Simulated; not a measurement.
# CdSe: response to strain

Take CdSe in the zinc blende structure (space group F-43m, No. 216; a = 6.196 Å) as the base. Axes: x, y, z lie along the cube axes.

Strains are applied to the cell and any free atomic positions relax; under biaxial strain the out-of-plane vector relaxes too.

All numbers come from PBE/PAW, no SOC.

| biaxial strain, plane normal [111], relaxed out of plane (%) | out-of-plane strain (%) |
|---|---|
| -2.5 | 2.09 |
| -2.08 | 1.73 |
| -1.67 | 1.39 |
| -1.25 | ? |
| -0.83 | 0.68 |
| -0.42 | 0.33 |
| 0 | 0.00 |

Question: Fit ε⊥ = −νε + γε² (strains in %) to the rows shown and predict the withheld row.

Answer: Least squares on the printed values gives ν = 0.81 (the biaxial Poisson response) and γ = 0.011 (largest residual 0.01 %); this predicts 1.03 %, and the run gives 1.03 %, in agreement.

No phonon test of stability was made.
